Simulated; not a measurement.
Given:

```
CELL_PARAMETERS angstrom
      0.00000     2.35833     2.35833
      2.35833     0.00000     2.35833
      2.35833     2.35833     0.00000
ATOMIC_POSITIONS crystal
  Y  0.00000 0.00000 0.00000
  N  0.50000 0.50000 0.50000
```

Method: PBE, rigid bands (plane waves, PAW, scalar-relativistic). Condition of this run: hydrostatic pressure of 18 GPa (compression positive) (the target of the relaxation). How the cell was made: cell and atoms relaxed with PBEsol, then loaded as said.

Problem. Is this a good metal at this level?

Solution. No. No gap shows, but r2SCAN opens one on the same cell, so the missing gap may be the functional's error (that test had no spin-orbit coupling). N(E_F) = 0.0188 states/eV a cell at 300 K and the Drude plasma energy along the best axis is 0.43 eV, several times under that of a simple or noble metal.

Spin-orbit coupling is left out; it can open or close a small gap.
